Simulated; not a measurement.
Consider the energy of the reaction as written. Reaction: 1/2 cell B + 1/2 O2 (gas) → cell A. The sign is products less reactants.

Cell A: a sheet of composition SnO2, 3 atoms, hexagonal cell of 3.22 Å (9.0 Å²), symmetry P-3m1, 2.0 Å thick under 16 Å of vacuum, in-plane vectors relaxed; planes from bottom to top: O | Sn | O; a model cell; spin state with PBE: run without spin, k-point mesh 12×12×1.
```
CELL_PARAMETERS angstrom
      3.21562     0.00000     0.00000
     -1.60781     2.78481     0.00000
      0.00000     0.00000    18.00000
ATOMIC_POSITIONS crystal
  O  0.33333 0.66667 0.44358
  Sn 0.00000 0.00000 0.50000
  O  0.66667 0.33333 0.55642
```

Cell B: a layer of SnO (P4/nmm), 4 atoms, square cell of 3.84 Å (14.7 Å²), symmetry P4/nmm, 2.4 Å thick under 16 Å of vacuum, in-plane vectors held at the crystal's; planes from bottom to top: Sn | O2 | Sn; all atoms within 0.5 Å of the crystal's sites, so no reconstruction; spin state with PBE: run without spin, k-point mesh 8×8×1.
```
CELL_PARAMETERS angstrom
      3.83675     0.00000     0.00000
      0.00000     3.83675     0.00000
      0.00000     0.00000    18.30462
ATOMIC_POSITIONS crystal
  O  0.00000 0.00000 0.50000
  O  0.50000 0.50000 0.50000
  Sn 0.00000 0.50000 0.56427
  Sn 0.50000 0.00000 0.43573
```

Reference: an isolated O2 molecule (triplet) in a box of 11 × 11 × 13 Å.

Computed with an electronic-structure code (plane waves, PAW), the program's default PAW set, cutoff 420 eV, 500 eV for r2SCAN. The structures are at rest with PBE+D3(BJ), within the held lattices; other levels are single points on them. HSE06 runs on coarser k-point meshes, mended by the PBE difference between the two meshes. Neutral cells; Fermi-Dirac smearing of at most 0.05 eV in the solids, energies taken to zero width. The lattices are those relaxed with PBE+D3(BJ), so at other levels the solids can be strained, which adds to the spread. A dispersion term (D3(BJ), or D4 for r2SCAN) was computed beside these levels and is taken off wherever the name lacks it. No zero-point or thermal terms. Spin-orbit coupling is left out. The cells' k-point meshes differ in density, so the last digit is unsettled. Cell A has symmetry P-3m1 and got no random move, so less symmetric positions, which may lie lower, weren't tried.

### Question
Predict the value from r2SCAN.

### Answer
-2.26 eV, for 1/2 cell B + 1/2 O2 (gas) → cell A.

### Question
What do the other levels give, and how wide is the spread?

### Answer
| Functional | value (eV) | less r2SCAN |
|---|---|---|
| PBE | -1.92 | 0.34 |
| PBE+D3(BJ) | -1.99 | 0.27 |
| r2SCAN+D4 | -2.30 | -0.04 |
| HSE06 | -2.08 | 0.18 |

The levels span 0.38 eV, from r2SCAN+D4 (-2.30) to PBE (-1.92).

The program is an electronic-structure code.
